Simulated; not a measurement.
# (SrZrO3)n/(BaZrO3)m (001) superlattices, cubic perovskite type

Atoms and period relaxed at a fixed in-plane lattice; gaps on the mesh and listed points. Materials are held in the type named, stable or not. Perovskites are cubic and untilted by symmetry.

Calculation: PBE (plane waves to 420 eV, PAW). No spin–orbit coupling; PBE gaps are too small against experiment.

| n/m | in-plane lattice | period (Å) | PBE gap (eV) |
|---|---|---|---|
| 1/6 | SrZrO3 | 29.72 | 3.15 |
| 3/2 | SrZrO3 | 21.03 | 3.21 |
| 4/4 | SrZrO3 | 33.72 | 3.15 |
| 4/5 | SrZrO3 | 37.98 | 3.12 |
| 9/1 | SrZrO3 | 41.80 | 3.27 |
